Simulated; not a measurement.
Unnamed-code run on Yb₄As₂O (P1, 7 atoms in the cell): self-consistent single point.

Method of the run: BLYP, PAW files made with PBE (plane waves; the unnamed code).

```xyz
7
Lattice="-2.2578 2.2578 7.6548 2.2578 -2.2578 7.6548 2.2578 2.2578 -7.6548" Properties=species:S:1:pos:R:3 pbc="T T T"
Yb    -0.0215    -0.0597    12.7077
Yb     0.0443    -0.0253     2.5918
Yb    -0.0013     2.2205     0.0136
Yb     2.3377     0.0611     0.0011
As    -0.0623     0.0413     9.7232
As    -0.1023     0.0010     5.5920
O      0.0631     0.0189    -0.0102
```

Reference input (self-consistent single point, DFT, LDA (PW92), plane waves, PAW files made with PBE): basis.ecutwfc = 420 eV; kpoints.mp_grid.grid = 6 6 8; hamiltonian.xc = lda; hamiltonian.pseudopotentials = {kind: paw} (the program's default PAW files); scf.occupations.method = gaussian; scf.occupations.width = 0.01 eV. This run's input differs from it in these lines:

Unnamed-code input:
```diff
@@ -19,3 +19,3 @@
 hamiltonian:
-  xc: lda
+  xc: blyp
   pseudopotentials: { paw: { folder: ./paw }, kind: paw }
```

The program printed (abridged):

```
SCF iter   1: F=—  HF=-65590.528137 eV  |F-HF|=—  |Δ(HF+E_count)|=         —  Δρ=1.80e-1  dr2=6.60e1  ethr=3.10e-3  ⟨swp⟩=6.0  Hψ=49152  notcnv=0  defer=6
all-band conjugate gradients solve this SCF's bands
preconditioner: auto → Kerker (q_TF=auto, 2.653 Å⁻¹)
SCF iter   2: F=—  HF=-65588.448587 eV  |F-HF|=—  |Δ(HF+E_count)|=    2.08e0  Δρ=1.23e-1  dr2=3.00e1  ethr=3.10e-3  ⟨swp⟩=3.1  Hψ=21143  notcnv=0  defer=1090
   [... lines left out ...]
SCF iter  15: F=—  HF=-65586.338304 eV  |F-HF|=—  |Δ(HF+E_count)|=   3.49e-8  Δρ=7.74e-6  dr2=2.02e-7  ethr=7.58e-11  ⟨swp⟩=18.8  Hψ=96180  notcnv=0
SCF iter  16: F=-65586.338304 eV  HF=-65586.338304 eV  |F-HF|=4.36e-8  |Δ(HF+E_count)|=   7.19e-9  Δρ=3.61e-6  dr2=5.35e-8  ethr=7.58e-11  ⟨swp⟩=4.9  Hψ=68226  notcnv=0
the last iteration of the SCF fills more bands at one k-point than at another …
SCF 1 converged in 16 iterations: F = -65586.338304 eV  dr2 = 5.35e-8
Free energy (F): -65586.338304 eV
Internal energy: -65586.338293 eV  (E = F + TS)
E sigma→0 (E₀):  -65586.338298 eV
Entropy (-TS):   -0.000011 eV (-0.002 meV/atom)
Fermi energy:    13.946937 eV
--- Forces (eV/Å), atoms counted from 1 ---
  atom   1  Yb     0.09103750     0.07711445    -0.27653024
  atom   2  Yb    -0.06168424     0.01303850     0.38519510
  atom   3  Yb     0.14350197     0.83682589    -0.05320743
  atom   4  Yb    -0.64026190    -0.39548175    -0.02498308
  atom   5  As     0.24681197    -0.08564151     0.23363673
  atom   6  As     0.34559364     0.03747303    -0.29682422
  atom   7  O     -0.12501406    -0.48333508     0.03268303
--- Stress (GPa, compression-positive) ---
        4.733369      -0.100594      -0.216670
       -0.100594       4.860252      -0.175592
       -0.216670      -0.175593       3.018609
  P = ⅓ Tr σ = 4.2041 GPa (42.041 kbar)
  The stress holds the Pulay correction. Without it, at fixed plane waves, as pw.x and ABINIT print it: P = 4.0439 GPa
```

The run converged in 16 iterations. Against the reference run the pressure goes from -5.53 to 4.20 GPa and the largest force goes from 0.729 to 0.851 eV/Å.

The starting cell comes from a database of computed structures (which also holds hypothetical and non-ambient phases and stackings), without a prior relaxation at this level. Its atoms were displaced at random from the sites of space group no. 139. Spin polarisation is off, so a magnetic state, if there is one, cannot be reached. The f electrons are in the valence without U or exact exchange, which can misplace them near the Fermi level. Spin-orbit terms, which matter for f shells, are left out. With a pressure of about 4 GPa the cell is away from its equilibrium volume at this level. The unnamed code's pressure includes its estimate of the finite-basis (Pulay) stress.

Cost on one core of a shared machine: roughly 3 min.
